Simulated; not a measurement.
## Response to strain in Nb

The reference is Nb in the bcc (W type) structure (space group Im-3m, No. 229; a = 3.311 Å; relaxed with 0.1 eV smearing). Axes: x, y, z lie along the cube axes.

Strains are applied to the cell and any free atomic positions relax; under biaxial strain the out-of-plane vector relaxes too.

All numbers come from PBE, spin-orbit coupling left out.

Notes on the quantities. in-plane stress: mean in-plane stress (compression positive); energy relative to the base: free energy F.

| variant | volume per atom | in-plane stress | energy relative to the base |
|---|---|---|---|
| base | 18.16 Å³ | – | 0 meV/atom |
| biaxial strain −3.00 %, plane normal [001], relaxed out of plane | 17.64 Å³ | ___ | +26 meV/atom |
| biaxial strain −2.50 %, plane normal [001], relaxed out of plane | 17.73 Å³ | +6.6 GPa | +18 meV/atom |
| biaxial strain −1.50 %, plane normal [001], relaxed out of plane | 17.90 Å³ | +3.8 GPa | +6.3 meV/atom |
| biaxial strain −1.00 %, plane normal [001], relaxed out of plane | 17.99 Å³ | ___ | +2.7 meV/atom |
| biaxial strain −0.50 %, plane normal [001], relaxed out of plane | 18.07 Å³ | +1.2 GPa | ___ |
| biaxial strain +0.50 %, plane normal [001], relaxed out of plane | 18.24 Å³ | -1.1 GPa | +0.6 meV/atom |
| biaxial strain +2.00 %, plane normal [001], relaxed out of plane | 18.46 Å³ | -4.0 GPa | +9.5 meV/atom |
| biaxial strain +2.50 %, plane normal [001], relaxed out of plane | 18.54 Å³ | -4.8 GPa | +15 meV/atom |
| biaxial strain +3.00 %, plane normal [001], relaxed out of plane | 18.61 Å³ | -5.7 GPa | +20 meV/atom |

Fill in the withheld entries from the trend.


- biaxial strain −3.00 %, plane normal [001], relaxed out of plane, in-plane stress: +8.1 GPa
- biaxial strain −1.00 %, plane normal [001], relaxed out of plane, in-plane stress: +2.5 GPa
- biaxial strain −0.50 %, plane normal [001], relaxed out of plane, energy relative to the base: +0.7 meV/atom

No phonon test of stability was made. All final runs are without spin polarisation.
